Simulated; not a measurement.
Consider MoS2 in the 2H-MoS2 type structure (space group P6_3/mmc, No. 194; a = 3.1090 Å, c = 11.7088 Å; layered, stacked along the Cartesian z axis).

The change: every S is replaced by Se, then cell and atoms are relaxed.

Levels (PAW): PBEsol-D3(BJ) (420 eV, no spin-orbit coupling); r2SCAN (500 eV, spin-orbit coupling left out); HSE06 (420 eV, no spin-orbit coupling).

One geometry, relaxed with PBEsol-D3(BJ), under each level:

| level | band gap | lowest conduction level above the VBM at special points |
|---|---|---|
| PBEsol-D3(BJ) | 0.54 eV | K 1.17 eV; H 1.20 eV; M 1.59 eV; L 1.62 eV |
| r2SCAN | 0.69 eV | K 1.27 eV; H 1.28 eV; M 1.69 eV; L 1.72 eV |
| HSE06 | 1.02 eV | K 1.65 eV; H 1.66 eV; M 2.15 eV; Γ 3.12 eV |

Single points use the geometry relaxed with PBEsol-D3(BJ). The hybrid gap comes from the SCF mesh plus the semilocal run's edge points and a few special points and is an upper bound. No phonon test of stability was made.
